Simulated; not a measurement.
Results of revPBE (plane waves, PAW) for rock-salt TbN.

Numerical settings: plane-wave cutoff 520 eV, spin-polarised with parallel moments, scalar-relativistic PAW data made under PBE.

Computed at the level's own relaxed cell.

**Question.** What does this level give for the volume per atom and equilibrium lattice constant a?

**Answer.** 
volume per atom: 15.00 Å³/atom
equilibrium lattice constant a: 4.932 Å

Measured, for comparison: equilibrium volume per atom 14.90 Å³/atom (temperature not stated, not corrected to a static lattice; as tabulated in Natali et al. (2013), arXiv:1208.2410). Computed (rounded) less measured: equilibrium volume per atom +0.7 %.

Note: the magnetic order was assumed, not searched for or taken from measurement; the 4f shell is treated without U or exact exchange, so its levels and filling can be wrong.

Spin–orbit coupling is not included.

Cost on a shared machine: about 22 core-minutes (a rough figure).

The program is a code for electronic structure.
